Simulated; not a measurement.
## tetragonal ZrO2 (0 0 1) on alpha cristobalite (0 0 1), 1 Ti on Zr sites at each interface, 2 anions of the cut taken off so that formal charges cancel (film strained to the substrate, faces as cut)

A periodic stack without vacuum, tetragonal ZrO2 (0 0 1) on alpha cristobalite (0 0 1), 1 Ti on Zr sites at each interface, 2 anions of the cut taken off so that formal charges cancel (film strained to the substrate, faces as cut): substrate slab Si8O14, film Ti2Zr8O22, surface cells [[0, 1], [-1, 0]] and [[-1, 1], [-1, -1]], film strained by -0.7 and -0.7 %, faces Si/Si and O/O as cut (like faces can put a slab off its formula).

The start was prepared with a machine-learned potential, and the result is one local minimum, with the in-plane cell held and forces under 0.04 eV/Å; the film can end far from its bulk form.

Calculation: PBE (plane waves to 420 eV, PAW). Spin–orbit coupling is left out; the runs are not spin-polarised; PBE gaps are too small against experiment. Its k-point mesh 5×5×1, Fermi–Dirac width 0.05 eV.

```
Item                                                                                        Value
--------------------------------------------------------------------------------  ---------------
interface area                                                                            25.8 Å²
period                                                                                    27.77 Å
gaps between the outermost planes at the two interfaces                           0.34 and 0.47 Å
O–Si contacts across the interfaces within 1.22 times the sum of covalent radii    4, mean 1.64 Å
Si–Zr contacts across the interfaces within 1.22 times the sum of covalent radii   2, mean 3.42 Å
Si–Ti contacts across the interfaces within 1.22 times the sum of covalent radii   2, mean 2.91 Å
O–Zr contacts across the interfaces within 1.22 times the sum of covalent radii    1, mean 2.79 Å
```

```yaml
crystal:
  lattice:
    - [5.08289, -0.00068, 0.06872]
    - [-0.00305, 5.06995, 0.39177]
    - [-0.43279, 2.29315, 28.02623]
  atoms:
    - { symbol: Si, position: [0.19971, 0.45629, 0.14282] }
    - { symbol: Si, position: [0.81247, 0.03118, 0.01472] }
    - { symbol: Si, position: [0.70784, 0.48633, 0.07725] }
    - { symbol: Si, position: [0.22329, 0.89422, 0.20938] }
    - { symbol: O, position: [0.29690, 0.67178, 0.17609] }
    - { symbol: O, position: [0.42745, 0.42324, 0.10408] }
    - { symbol: O, position: [0.67581, 0.74150, 0.03429] }
    - { symbol: O, position: [0.92818, 0.55926, 0.11533] }
    - { symbol: O, position: [0.14017, 0.17220, 0.17643] }
    - { symbol: O, position: [0.79573, 0.22139, 0.05601] }
    - { symbol: Si, position: [0.20229, 0.27034, 0.40660] }
    - { symbol: Si, position: [0.72242, 0.82982, 0.27603] }
    - { symbol: Si, position: [0.69161, 0.26627, 0.34267] }
    - { symbol: Si, position: [0.35674, 0.73444, 0.46072] }
    - { symbol: O, position: [0.28471, 0.56572, 0.41776] }
    - { symbol: O, position: [0.41314, 0.17508, 0.36915] }
    - { symbol: O, position: [0.64154, 0.54709, 0.30779] }
    - { symbol: O, position: [0.91069, 0.29539, 0.38360] }
    - { symbol: O, position: [0.98001, 0.78482, 0.24443] }
    - { symbol: O, position: [0.20740, 0.03296, 0.45514] }
    - { symbol: O, position: [0.47891, 0.94502, 0.24157] }
    - { symbol: O, position: [0.79137, 0.04245, 0.31176] }
    - { symbol: Ti, position: [0.67637, 0.58064, 0.53590] }
    - { symbol: Zr, position: [0.16210, 0.13829, 0.54910] }
    - { symbol: Zr, position: [0.69594, 0.96290, 0.63055] }
    - { symbol: Zr, position: [0.26300, 0.46205, 0.64326] }
    - { symbol: O, position: [0.66043, 0.79327, 0.47290] }
    - { symbol: O, position: [0.84275, 0.31696, 0.51503] }
    - { symbol: O, position: [0.38769, 0.80753, 0.59685] }
    - { symbol: O, position: [0.99801, 0.24164, 0.60774] }
    - { symbol: O, position: [0.29227, 0.54430, 0.51227] }
    - { symbol: O, position: [0.88255, 0.82295, 0.56495] }
    - { symbol: O, position: [0.48536, 0.30846, 0.58652] }
    - { symbol: Zr, position: [0.78709, 0.42830, 0.72751] }
    - { symbol: Zr, position: [0.30246, 0.94773, 0.74079] }
    - { symbol: Zr, position: [0.71749, 0.95419, 0.83991] }
    - { symbol: Zr, position: [0.22076, 0.40182, 0.82550] }
    - { symbol: O, position: [0.47476, 0.69087, 0.69605] }
    - { symbol: O, position: [0.05435, 0.19932, 0.70031] }
    - { symbol: O, position: [0.47534, 0.72399, 0.80462] }
    - { symbol: O, position: [0.00560, 0.13367, 0.79368] }
    - { symbol: O, position: [0.94514, 0.67732, 0.66307] }
    - { symbol: O, position: [0.54469, 0.19622, 0.68093] }
    - { symbol: O, position: [0.03412, 0.64820, 0.76077] }
    - { symbol: O, position: [0.50778, 0.22748, 0.77649] }
    - { symbol: Ti, position: [0.82549, 0.43890, 0.91809] }
    - { symbol: Zr, position: [0.29856, 0.94851, 0.93717] }
    - { symbol: O, position: [0.56699, 0.70990, 0.90860] }
    - { symbol: O, position: [0.01099, 0.13145, 0.89128] }
    - { symbol: O, position: [0.07462, 0.58140, 0.94834] }
    - { symbol: O, position: [0.95805, 0.62412, 0.85599] }
    - { symbol: O, position: [0.49811, 0.21305, 0.87389] }
    - { symbol: O, position: [0.11398, 0.00541, 0.99774] }
    - { symbol: O, position: [0.63589, 0.15900, 0.96660] }
```
